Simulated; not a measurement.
Antifluorite Li₂O: LDA at its full settings (plane-wave cutoff 520 eV, 12×12×12 k mesh, Fermi–Dirac smearing 0.01 eV, scalar-relativistic PAW data made under PBE) and at cheaper ones, in a cell of 3 atoms with Γ-centred meshes.

```
level and setting            lattice constant a (Å)  bulk modulus B0 (GPa)
---------------------------  ----------------------  ---------------------
LDA                                  4.493                   94.0
LDA (2×2×2 k mesh)                   4.544                   90.0
LDA (4×4×4 k mesh)                   4.494                   94.1
```

Largest shifts from the full settings: lattice constant a +1.14 % (LDA (2×2×2 k mesh)), against a difference of -1.75 % of the full result from the reference 4.573 Å (measured, low temperature, a(T) extrapolated to 0 K; zero-point expansion not removed; as tabulated in Shukla et al. (1998), arXiv:cond-mat/9803380); bulk modulus -4.3 % (LDA (2×2×2 k mesh)), against a difference of +5.6 % of the full result from the reference 89 GPa (measured, low temperature, extrapolated to 0 K; zero-point effect not removed; as tabulated in Shukla et al. (1998), arXiv:cond-mat/9803380).

The program's density-functional and Hartree–Fock values are scalar-relativistic unless marked +SOC, with PAW data made under PBE.

Run with cheap settings on purpose, which may leave them unconverged: LDA (2×2×2 k mesh), LDA (4×4×4 k mesh).

The program is a code for electronic structure.
